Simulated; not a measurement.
```yaml
crystal:
  lattice:
    - [3.65684, 0.00000, 0.00000]
    - [-1.82842, 3.16691, 0.00000]
    - [0.00000, 0.00000, 29.97357]
  atoms:
    - { symbol: Be, position: [0.00000, 0.00000, 0.00028] }
    - { symbol: Se, position: [0.00000, 0.00000, 0.07539] }
    - { symbol: Be, position: [0.66667, 0.33333, 0.10046] }
    - { symbol: Se, position: [0.66667, 0.33333, 0.17520] }
    - { symbol: Be, position: [0.33333, 0.66667, 0.20019] }
    - { symbol: Se, position: [0.33333, 0.66667, 0.27498] }
    - { symbol: Be, position: [0.00000, 0.00000, 0.29997] }
    - { symbol: Se, position: [0.00000, 0.00000, 0.37476] }
    - { symbol: Be, position: [0.66667, 0.33333, 0.39973] }
    - { symbol: Se, position: [0.66667, 0.33333, 0.47451] }
    - { symbol: Be, position: [0.33333, 0.66667, 0.49964] }
    - { symbol: Se, position: [0.33333, 0.66667, 0.57482] }
    - { symbol: Be, position: [0.66667, 0.33333, 0.60006] }
    - { symbol: Se, position: [0.66667, 0.33333, 0.67517] }
    - { symbol: Be, position: [0.33333, 0.66667, 0.70024] }
    - { symbol: Se, position: [0.33333, 0.66667, 0.77498] }
    - { symbol: Be, position: [0.00000, 0.00000, 0.79996] }
    - { symbol: Se, position: [0.00000, 0.00000, 0.87474] }
    - { symbol: Be, position: [0.66667, 0.33333, 0.89987] }
    - { symbol: Se, position: [0.66667, 0.33333, 0.97504] }
```

The numbers are results of PBE (plane waves to 420 eV, PAW), not measurements. Scalar-relativistic, without spin–orbit coupling; PBE gaps are too small against experiment. Its k-point mesh 9×9×2, Fermi–Dirac width 0.01 eV.

**Question.** Which polytype is this, and how does it compare with the cubic form?

**Answer.** BeSe 10H (hcccchhcch), stacking ACBACBCBAC, hexagonality 40 %, space group P3m1 (a stacking that need not occur in nature); +2.2 meV/atom against 3C, layer spacing over a = 0.8197 (ideal 0.8165).
